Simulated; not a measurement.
A set of related cells and their work function (top / bottom face where they differ).

Cell A: a slab of Al2Cu (I4/mcm) cut along (110), 18 atoms, oblique cell of 4.93 × 4.88 Å (20.9 Å²), symmetry Cmm2, 11.2 Å thick under 16 Å of vacuum, in-plane vectors held at the crystal's; planes from bottom to top: (Al2 | Al | Cu2 | Al) × 3; all atoms within 0.5 Å of the crystal's sites, so no reconstruction; spin state with PBE: run without spin, k-point mesh 11×11×1.
```
CELL_PARAMETERS angstrom
      4.92890     0.00000     0.00000
     -2.41291     4.23838     0.00000
      0.00000     0.00000    27.49142
ATOMIC_POSITIONS crystal
  Al 0.29163 0.14582 0.29188
  Al 0.93798 0.46899 0.29188
  Al 0.61481 0.30740 0.39670
  Al 0.61481 0.80740 0.33831
  Al 0.29881 0.64941 0.44833
  Al 0.93080 0.96540 0.44833
  Al 0.61481 0.80740 0.55462
  Al 0.61481 0.30740 0.49640
  Al 0.29255 0.14628 0.60260
  Al 0.93706 0.46853 0.60260
  Al 0.61481 0.30740 0.69793
  Al 0.61481 0.80740 0.65468
  Cu 0.11481 0.30740 0.37114
  Cu 0.11481 0.80740 0.37114
  Cu 0.11481 0.80740 0.52536
  Cu 0.11481 0.30740 0.52536
  Cu 0.11481 0.30740 0.68008
  Cu 0.11481 0.80740 0.68008
```

Cell B: a slab of Al2Cu (I4/mcm) cut along (110), 19 atoms, oblique cell of 4.93 × 4.88 Å (20.9 Å²), symmetry Cmm2, 13.7 Å thick under 16 Å of vacuum, in-plane vectors held at the crystal's; planes from bottom to top: Al2 | Al | Cu2 | Al | Al2 | Al | Cu2 | Al | Al2 | Al | Cu2 | Al | Cl; added, foreign or displaced atoms, above the top plane: Cl bound to 1 Al at 2.12 Å; spin state with PBE: run without spin, k-point mesh 11×11×1.
```xyz
19
Lattice="4.9289 0.0000 0.0000 -2.4129 4.2384 0.0000 0.0000 0.0000 29.7134" Properties=species:S:1:pos:R:3 pbc="T T T"
Al     1.0854     0.6179     7.9804
Al     3.4917     1.9878     7.9804
Al     2.2886     1.3029    10.8835
Al     1.0821     3.4221     9.2935
Al    -0.0922     2.7535    12.2899
Al     2.2564     4.0906    12.2899
Al     1.0821     3.4221    15.2845
Al     2.2886     1.3029    13.6308
Al     1.1042     0.6286    16.5530
Al     3.4730     1.9772    16.5530
Al     2.2886     1.3029    19.5518
Al     1.0821     3.4221    18.1070
Cu    -0.1759     1.3029    10.1620
Cu    -1.3823     3.4221    10.1620
Cu    -1.3823     3.4221    14.4140
Cu    -0.1759     1.3029    14.4140
Cu    -0.1759     1.3029    18.6481
Cu    -1.3823     3.4221    18.6481
Cl     2.2886     1.3029    21.6690
```

Plane-wave PAW calculations with the program, its default PAW set, cutoff 420 eV, 500 eV for r2SCAN. The structures are at rest with PBE, within the held lattices; other levels are single points on them. Neutral cells; Fermi-Dirac smearing of at most 0.10 eV in the solids, energies taken to zero width. The lattices are those relaxed with PBE, so at other levels the solids can be strained, which adds to the spread. Cells are local rest points, mostly with their start's symmetry. No Hubbard U is applied. Values are for these cell sizes. A dispersion term ran beside these levels; it doesn't touch the electrons. Vacuum level less Fermi level; the slabs are metallic.

Predict the work function (top / bottom face where they differ) (eV) of each cell with r2SCAN.


```csv
system,r2SCAN
A,4.41 / 4.48
B,6.54 / 4.50
```

With r2SCAN the top face's value of B exceeds that of A by 2.13 eV.

How do the other levels compare?


```tsv
cell	PBE
A	4.31 / 4.38
B	6.37 / 4.39
```

With PBE the top face's value of B exceeds that of A by 2.06 eV.
